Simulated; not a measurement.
Start from CaC2 (space group C2/m, No. 12; a = 7.0682 Å, b = 3.7770 Å, c = 7.3473 Å, α = γ = 90.00°, β = 106.88°; a cell from a computed database, its experimental status unchecked).

It is then changed as follows: every lattice vector is stretched by 4.46 %, atoms relaxed at fixed cell.

Levels (PAW): PBEsol (420 eV, scalar-relativistic without spin-orbit coupling); r2SCAN (500 eV, no SOC); HSE06 (420 eV, no spin-orbit coupling).

At the geometry relaxed with PBEsol, these levels gave the following band gaps, in shuffled order: (a) 3.77 eV, (b) 2.89 eV, (c) 2.42 eV.

Task: Match each gap to its level.

Result: (a) HSE06; (b) r2SCAN; (c) PBEsol.

Single points use the geometry relaxed with PBEsol. HSE06 gaps are upper bounds (no full band path). The cells carry an imposed strain or load. Whether these cells are dynamically stable was not tested.
